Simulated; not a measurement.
A structure of C 3C slid on a glide plane off equilibrium:

```xyz
12
Lattice="2.5255 0.0000 0.0000 -1.2627 2.1871 0.0000 0.7576 0.0000 12.3722" Properties=species:S:1:pos:R:3 pbc="T T T"
C      0.0000     0.0000     0.0000
C      0.0000     0.0000     1.5465
C      0.0000     1.4581     2.0620
C      0.0000     1.4581     3.6086
C      0.0000     2.9162     4.1241
C      0.0000     2.9162     5.6706
C      0.0000     0.0000     6.1861
C      0.0000     0.0000     7.7326
C      0.0000     1.4581     8.2481
C      0.0000     1.4581     9.7947
C      0.0000     2.9162    10.3102
C      0.0000     2.9162    11.8567
```

Method: PBE (plane waves to 420 eV, PAW). Spin–orbit coupling is left out. Its k-point mesh 9×9×2, Fermi–Dirac width 0.01 eV.

### Question
What forces act on the atoms (eV/Å, in the order given)?

### Answer
```json
[
 {"atom": "C1", "Fx": "-19.988", "Fy": "-30.338", "Fz": "23.448"},
 {"atom": "C2", "Fx": "-0.442", "Fy": "-0.272", "Fz": "0.204"},
 {"atom": "C3", "Fx": "-0.002", "Fy": "-0.070", "Fz": "-0.066"},
 {"atom": "C4", "Fx": "-0.002", "Fy": "-0.005", "Fz": "0.005"},
 {"atom": "C5", "Fx": "-0.002", "Fy": "-0.002", "Fz": "-0.004"},
 {"atom": "C6", "Fx": "0.001", "Fy": "-0.001", "Fz": "0.002"},
 {"atom": "C7", "Fx": "-0.001", "Fy": "0.001", "Fz": "-0.002"},
 {"atom": "C8", "Fx": "0.002", "Fy": "0.002", "Fz": "0.004"},
 {"atom": "C9", "Fx": "0.002", "Fy": "0.005", "Fz": "-0.005"},
 {"atom": "C10", "Fx": "0.002", "Fy": "0.070", "Fz": "0.066"},
 {"atom": "C11", "Fx": "0.442", "Fy": "0.272", "Fz": "-0.204"},
 {"atom": "C12", "Fx": "19.988", "Fy": "30.338", "Fz": "-23.448"}
]
```
